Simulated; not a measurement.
**K3Sb: energy against strain**

K3Sb (P6_3/mmc, 41.814 Å³/atom and stress up to 0.01 GPa in the relaxed cell, c along z) under a strain ε along c (axis z), the other axes held. PBEsol in a plane-wave DFT program (PAW, default set), 420 eV, 9×9×5 Γ-centred mesh, Fermi-Dirac smearing 0.05 eV; ions are relaxed, or left where forces stay under 0.02 eV/Å, within the symmetry of each cell.

Here s stands for strain and y for E less E0.

| strain (%) | E less E0 (meV/atom) |
|---|---|
| -3.00 | ? |
| -1.50 | 0.88 |
| -0.75 | 0.22 |
| 0.00 | 0.00 |
| 0.75 | 0.21 |
| 1.50 | 0.82 |

The 5 complete rows are fitted with a parabola, y against s. Least squares gives y = 0.002 - 0.0173·s + 0.3771·s². Residuals (row less fit): 0.004, -0.007, -0.002, 0.009, -0.005; standard error 0.009 (degrees of freedom: 2). Twice the quadratic coefficient over the volume, 2 × 0.3771 meV × 10⁴ × 0.1602 / 41.814 Å³, is the elastic constant C33 = 28.9 ± 0.3 GPa (± standard error of the fit, which holds the terms cut off).

Task: Estimate the missing y (s = -3.00); what did the run itself give?

Result: y = 0.002 - 0.0173 × (-3.00) + 0.3771 × (-3.00)² = 3.448 meV/atom. The calculation gives 3.68 meV/atom, 0.232 meV/atom above the prediction (6.3 % of the range of y in the table). The row lies outside the fitted rows, so this is an extrapolation. From the scatter of the fitted rows alone, a prediction at this place has a standard error of 0.037 meV/atom, so the miss is 6.3 times that.

A polynomial of degree 3 through the 8 other runs of the series gives 3.67 there, so most of the miss is curvature that the fit leaves out. The start is a measured cell from the literature; how it stands against other phases or cation orders wasn't checked. Spin-orbit coupling is left out, which can shift these values for the heavy elements here. Rows are the converged runs of the series near zero and its far end; series whose fitted rows scatter by over a few per cent of the range, as at a crossing or softening among them, aren't shown in this form, nor equations of state whose B0' disagrees with the runs' pressures. Most that stay on the fit to the last digits aren't either.
